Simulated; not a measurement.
## Response to strain in MoSi2

Take MoSi₂ (space group P6_222, No. 180; a = 4.6134 Å, c = 6.6094 Å; a cell from a computed database, its experimental status unchecked) as the base. Axes: x lies along a and z along c of the hexagonal cell.

Strains are applied to the cell and any free atomic positions relax; under stress the whole cell relaxes.

Levels (PAW, earlier PAW set): PBE (420 eV, without spin-orbit coupling); r2SCAN (500 eV, without spin-orbit coupling).

The base cell above is that of PBE; each level relaxes its own structures.

Notes on the quantities. energy relative to the base: free energy F.

```json
[
 {"case": "isotropic strain −4.51 %", "energy relative to the base, PBE": "+188 meV/atom", "energy relative to the base, r2SCAN": "+198 meV/atom"},
 {"case": "isotropic strain +1.19 %", "energy relative to the base, PBE": "+11 meV/atom", "energy relative to the base, r2SCAN": "+11 meV/atom"},
 {"case": "uniaxial strain ε_yy = −1.26 %", "energy relative to the base, PBE": "+2.8 meV/atom", "energy relative to the base, r2SCAN": "+3.0 meV/atom"},
 {"case": "uniaxial stress, 5 GPa compression along z", "energy relative to the base, PBE": "+2.8 meV/atom", "energy relative to the base, r2SCAN": "+2.6 meV/atom"},
 {"case": "uniaxial stress, 1 GPa compression along z", "energy relative to the base, PBE": "+0.1 meV/atom", "energy relative to the base, r2SCAN": "+0.1 meV/atom"},
 {"case": "tensor shear ε_xy = −0.40 %", "energy relative to the base, PBE": "+0.4 meV/atom", "energy relative to the base, r2SCAN": "+0.5 meV/atom"},
 {"case": "uniaxial stress, 1 GPa tension along z", "energy relative to the base, PBE": "+0.1 meV/atom", "energy relative to the base, r2SCAN": "+0.1 meV/atom"},
 {"case": "uniaxial stress, 1 GPa tension along x", "energy relative to the base, PBE": "+0.1 meV/atom", "energy relative to the base, r2SCAN": "+0.1 meV/atom"}
]
```

The two levels differ by at most about 10 meV/atom. Near ties aside, they put the cases in the same order.

The mesh was chosen for an insulator and is coarse for the gapless case. Stability under load was not tested beyond the relaxation. The final runs are not spin-polarised.
